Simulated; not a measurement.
**monolayer 1H WS2: the defect F_S**

These are PBE, PAW (plane waves to 420 eV) values and carry that method's errors. Details: 48-site cell; 3×3×1 Γ-centred k-points; start: the S site; no spin–orbit coupling; finite-size errors of tenths of an eV.

Neighbours after relaxation, in Å: of the F atom: W 2.17, W 2.17, W 2.74, S 2.90, S 2.90, S 2.97.

Formation energies E_f are those of the neutral cell. Chemical conditions: S-rich (Δμ(S) = 0.00 eV, Δμ(F) = -2.76 eV, bounded by WF6 (Pnma); only phases computed here count, gases as isolated molecules at 0 K); W-rich (Δμ(S) = -1.26 eV, Δμ(F) = -3.18 eV, bounded by WF6 (Pnma); only phases computed here count, gases as isolated molecules at 0 K). Reference phases: F: F2 molecule in a box, S: S8 molecule in a box.

```json
[
 {"charge": "0", "moment (μB)": "1.0", "point group": "Cs", "largest move off a lattice site (Å)": "0.40", "E_f, S-rich (eV)": "2.73", "E_f, W-rich (eV)": "1.90"}
]
```

Point groups are those of the whole cell at tolerances of 0.03 and 0.1 Å ("near" where only the looser one holds); none is given for unsettled states.

All states together cost around 2.8 core-hours (rough).
